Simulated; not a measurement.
Step 4 of the relaxation of C on the Ge site in germanium, charge 0: positions (Å) and forces (eV/Å). Calculation: PBE, PAW (plane waves to 420 eV). 2×2×2 shifted k-points, no spin polarisation. The relaxation began from host sites, with small random moves.

```
64
Lattice="11.5200 0.0000 0.0000 0.0000 11.5200 0.0000 0.0000 0.0000 11.5200" Properties=species:S:1:pos:R:3:forces:R:3 pbc="T T T"
C     -0.0020     0.0020    -0.0007   -0.0015    0.0007   -0.0026
Ge    -0.0116     2.8256     2.8230   -0.0032   -0.0256   -0.0262
Ge     1.2539     1.2587     1.2553   -0.1755   -0.1782   -0.1769
Ge     1.4377     4.2929     4.2905   -0.0053    0.0007   -0.0007
Ge     2.8209    -0.0073     2.8223   -0.0248   -0.0028   -0.0262
Ge     2.8217     2.8254    -0.0105   -0.0256   -0.0249   -0.0021
Ge     4.2885     1.4416     4.2897    0.0018   -0.0034    0.0015
Ge     4.2891     4.2933     1.4391   -0.0007   -0.0007   -0.0083
Ge    -0.0017     0.0017     5.7587    0.0002   -0.0001    0.0001
Ge     0.0076     2.8256     8.6955    0.0009   -0.0275    0.0259
Ge     1.4390     1.4427     7.2015    0.0061    0.0072   -0.0130
Ge     1.4388     4.3197    10.0782    0.0086    0.0131   -0.0070
Ge     2.8213     0.0106     8.6954   -0.0235    0.0061    0.0250
Ge     2.8755     2.8794     5.7564    0.0041    0.0034   -0.0032
Ge     4.3155     1.4424    10.0777    0.0127    0.0087   -0.0050
Ge     4.3192     4.3234     7.1973   -0.0027   -0.0035    0.0047
Ge    -0.0021     5.7624    -0.0012    0.0005    0.0000    0.0000
Ge     0.0068     8.6988     2.8226    0.0042    0.0245   -0.0265
Ge     1.4386     7.2048     1.4403    0.0066   -0.0141    0.0046
Ge     1.4393    10.0805     4.3163    0.0046   -0.0038    0.0147
Ge     2.8750     5.7592     2.8766    0.0047   -0.0031    0.0036
Ge     2.8213     8.6985     0.0082   -0.0246    0.0246    0.0040
Ge     4.3190     7.2004     4.3200   -0.0020    0.0044   -0.0019
Ge     4.3152    10.0808     1.4403    0.0145   -0.0057    0.0047
Ge    -0.0025     5.7619     5.7585    0.0001   -0.0001    0.0009
Ge    -0.0103     8.6987     8.6954   -0.0072    0.0237    0.0246
Ge     1.4371     7.2306     7.2272   -0.0002   -0.0005    0.0005
Ge     1.2543    10.2659    10.2629   -0.1766    0.1765    0.1795
Ge     2.8752     5.7646     8.6408    0.0034    0.0035   -0.0023
Ge     2.8757     8.6442     5.7617    0.0031   -0.0045    0.0030
Ge     4.2887     7.2309    10.0788    0.0001   -0.0008    0.0035
Ge     4.2892    10.0825     7.2275   -0.0001    0.0020   -0.0002
Ge     5.7578     0.0019    -0.0007    0.0003   -0.0004   -0.0001
Ge     5.7551     2.8795     2.8767   -0.0028    0.0028    0.0035
Ge     7.2006     1.4426     1.4404   -0.0142    0.0077    0.0056
Ge     7.1965     4.3232     4.3201    0.0039   -0.0030   -0.0026
Ge     8.6947     0.0108     2.8226    0.0236    0.0050   -0.0249
Ge     8.6945     2.8255     0.0089    0.0249   -0.0264    0.0000
Ge    10.0767     1.4427     4.3169   -0.0057    0.0071    0.0116
Ge    10.0773     4.3197     1.4399   -0.0078    0.0134    0.0079
Ge     5.7576     0.0026     5.7589    0.0003   -0.0001   -0.0003
Ge     5.7604     2.8799     8.6415    0.0038    0.0020   -0.0037
Ge     7.2265     1.4416     7.2282    0.0001   -0.0043   -0.0002
Ge     7.2268     4.2931    10.0796   -0.0003   -0.0010    0.0050
Ge     8.6943    -0.0085     8.6950    0.0273    0.0001    0.0278
Ge     8.6397     2.8794     5.7617   -0.0020    0.0030    0.0042
Ge    10.2616     1.2580    10.2626    0.1749   -0.1763    0.1752
Ge    10.0784     4.2927     7.2275    0.0028    0.0007    0.0001
Ge     5.7574     5.7620    -0.0015    0.0000    0.0001    0.0017
Ge     5.7606     8.6444     2.8770    0.0027   -0.0036    0.0027
Ge     7.2261     7.2304     1.4388    0.0015    0.0013   -0.0048
Ge     7.2265    10.0828     4.2904   -0.0001    0.0015    0.0002
Ge     8.6402     5.7646     2.8765   -0.0030    0.0028    0.0030
Ge     8.6945     8.6978    -0.0100    0.0238    0.0253   -0.0053
Ge    10.0781     7.2310     4.2899    0.0011   -0.0014    0.0004
Ge    10.2615    10.2657     1.2549    0.1785    0.1760   -0.1757
Ge     5.7583     5.7624     5.7590   -0.0013   -0.0011   -0.0001
Ge     5.7551     8.6445     8.6411   -0.0024   -0.0034   -0.0007
Ge     7.1970     7.2007     7.1982    0.0024    0.0028    0.0019
Ge     7.2003    10.0806    10.0786   -0.0128   -0.0069   -0.0087
Ge     8.6406     5.7588     8.6414   -0.0031   -0.0018   -0.0042
Ge     8.6400     8.6443     5.7562   -0.0016   -0.0035   -0.0029
Ge    10.0773     7.2047    10.0772   -0.0077   -0.0139   -0.0036
Ge    10.0778    10.0803     7.2010   -0.0100   -0.0043   -0.0119
```

The cell's energy here lies 0.027 eV above the relaxed end, reached after 6 steps.
